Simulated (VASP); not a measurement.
AlN: energy against volume

AlN (zinc blende, F-43m, 10.486 Å³/atom and stress up to 0.13 GPa in the relaxed cell, cube axes along x, y and z) under an equal strain ε along all three axes. PBEsol in VASP (plane waves, PAW), 600 eV, 12×12×12 Γ-centred mesh, Gaussian smearing 0.05 eV; ions are relaxed, or left where forces stay under 0.02 eV/Å, within the symmetry of each cell.

Here V stands for volume and E for E less E0.

```csv
volume (Å³/atom),E less E0 (meV/atom),pressure (GPa)
9.869,25.58,13.65
10.021,14.25,9.87
10.174,6.29,6.33
10.329,1.60,3.00
10.486,0.00,-0.13
10.644,1.38,-3.06
10.803,5.61,-5.81
10.965,12.54,-8.39
11.128,22.11,-10.80
11.458,?,?
```

Question: Using the third-order Birch-Murnaghan form, a cubic in V^(-2/3), estimate the missing E at V = 11.458 from the other rows, showing the fit.

Answer: With u = V^(-2/3) - 0.209, the rows have u = 0.008346, 0.006142, 0.003980, 0.001844, -0.000266, -0.002337, -0.004369, -0.006390, -0.008373. Least squares gives E = 0.037 + 218.85·u + 340758·u² - 20932·u³. Residuals (row less fit): -0.007, 0.019, -0.014, 0.001, -0.003, -0.007, 0.023, -0.018, 0.004; standard error 0.017 (degrees of freedom: 5). Its minimum lies at u = -0.000321, so V0 = (0.208679)^(-3/2) = 10.49. There d²E/du² = 681600, so B0 = (4/9) × 10.49^(-7/3) × 681600 × 0.160218 = 201 GPa (the last factor turns the table's units into GPa). At the withheld row, u = -0.012244, so E = 0.037 + 218.85 × (-0.012244) + 340758 × (-0.012244)² - 20932 × (-0.012244)³ = 48.481 meV/atom. The calculation gives 48.56 meV/atom, 0.079 meV/atom above the prediction (0.2 % of the range of E in the table). The row lies outside the fitted rows, so this is an extrapolation. From the scatter of the fitted rows alone, a prediction at this place has a standard error of 0.070 meV/atom, so the miss is 1.1 times that.

Other structures, which can take over under pressure, weren't tried. The same form fitted to the pressure column gives B0' = 3.9. AlN is here a metastable form; wurtzite is the usual one. Rows are the converged runs of the series near zero and its far end; series whose fitted rows scatter by over a few per cent of the range, as at a crossing or softening among them, aren't shown in this form.
